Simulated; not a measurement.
Several settings converged on a (001) slab of Re (cut from a parent of space group no. 194; 4 atoms in the cell)

```yaml
crystal:
  lattice:
    - [2.74620, 0.00000, 0.00000]
    - [-1.37310, 2.37828, 0.00000]
    - [0.00000, 0.00000, 20.65661]
  atoms:
    - { symbol: Re, position: [0.66667, 0.33333, 0.44629] }
    - { symbol: Re, position: [0.33333, 0.66667, 0.33887] }
    - { symbol: Re, position: [0.66667, 0.33333, 0.66112] }
    - { symbol: Re, position: [0.33333, 0.66667, 0.55371] }
```

Base method: PBE (plane waves, PAW).

Base settings: basis.ecutwfc = 420 eV; kpoints.mp_grid.grid = 13 13 1; hamiltonian.xc = pbe; hamiltonian.pseudopotentials = {kind: paw} (the program's default PAW files); scf.occupations.method = gaussian; scf.occupations.width = 0.1 eV.

The count of work is k-points × plane waves × bands × iterations; it is no time. 

**The vacuum**

The mesh stays at the base's, so the ladder's end is converged at best in this setting alone.

Only quantities that move along the ladder and can be compared are tabulated.

| vacuum between outermost atoms (Å) | free energy less the last step's (meV/atom) | largest difference of a force vector from the last step's (eV/Å) | count of work / last |
|---|---|---|---|
| 3.0 | -321.74 | 1.587 | 0.20 |
| 4.0 | -92.33 | 0.594 | 0.26 |
| 5.0 | -18.01 | 0.176 | 0.32 |
| 6.0 | -2.83 | 0.067 | 0.34 |
| 7.0 | -0.65 | 0.025 | 0.37 |
| 8.0 | -0.16 | 0.009 | 0.41 |
| 10.0 | -0.01 | 0.001 | 0.45 |
| 12.0 | 0.01 | 0.000 | 0.51 |
| 14.0 | -0.01 | 0.000 | 0.56 |
| 17.0 | 0.00 | 0.000 | 0.65 |
| 20.0 | 0.00 | 0.000 | 0.73 |
| 25.0 | 0.01 | 0.000 | 0.86 |
| 30.0 | 0.00 | 0.000 | 1.0 |

Smallest vacuum between outermost atoms (Å) that holds the free energy within 2 meV/atom of the last step, with all finer ones: 7.0, at 0.37 of the last step's count of work; the step before is off by 2.8 meV/atom.

Smallest vacuum between outermost atoms (Å) that holds the forces within 0.02 eV/Å of the last step, with all finer ones: 8.0, at 0.41 of the last step's count of work; the step before is off by 0.025 eV/Å.

**The plane-wave cutoff**

The mesh stays at the base's, so the ladder's end is converged at best in this setting alone.

Only quantities that move along the ladder and can be compared are tabulated.

```csv
basis.ecutwfc,free energy less the last step's (meV/atom),largest difference of a force vector from the last step's (eV/Å),count of work / last
210 eV,4836.87,1.031,0.13
250 eV,1027.57,0.454,0.17
295 eV,145.51,0.028,0.20
355 eV,11.58,0.002,0.27
420 eV,3.50,0.001,0.35
505 eV,0.71,0.000,0.44
630 eV,0.24,0.000,0.65
840 eV,0.00,0.000,1.0
```

Coarsest basis.ecutwfc that holds the forces within 0.005 eV/Å of the last step, with all finer ones: 355 eV, at 0.27 of the last step's count of work; the step before is off by 0.028 eV/Å.

Coarsest basis.ecutwfc that holds the free energy within 0.5 meV/atom of the last step, with all finer ones: 630 eV; the step before is off by 0.71 meV/atom.

**The depth of the slab**

On the (001) slab of Re (cut from a parent of space group no. 194; 2 atoms in the cell), and deeper slabs.

Surface energy = (E_slab − N e_bulk)/2A, with e_bulk from the bulk crystal on its finest mesh (600 k-points); errors per atom of slab and bulk, whose meshes differ, grow with N. The bulk cell stands at 12.2 GPa at this level, so the slab is strained in the plane.

The mesh stays at the base's, so the ladder's end is converged at best in this setting alone.

Only quantities that move along the ladder and can be compared are tabulated.

```tsv
atoms	unrelaxed surface energy (J/m²)	count of work / last
2	2.764	0.045
4	2.705	0.12
6	2.760	0.22
8	2.746	0.35
10	2.754	0.50
14	2.742	1.0
```

Smallest size that holds the unrelaxed surface energy within 0.02 J/m²: not settled: the last two steps still differ by 0.012 J/m², over half the tolerance, so the ladder does not show it.

On the base run: the starting cell has typed, rounded lattice constants, without a prior relaxation at this level. The slab is cut from that crystal, and its faces are unrelaxed. Its lattice was rescaled by up to half a per cent. Spin polarisation is off. In the base run, forces exceed 1 eV/Å.

Left out of this page: 1 run of the series outside the window shown, repeating another row's setting, or not comparable.

Keys are those of the program.
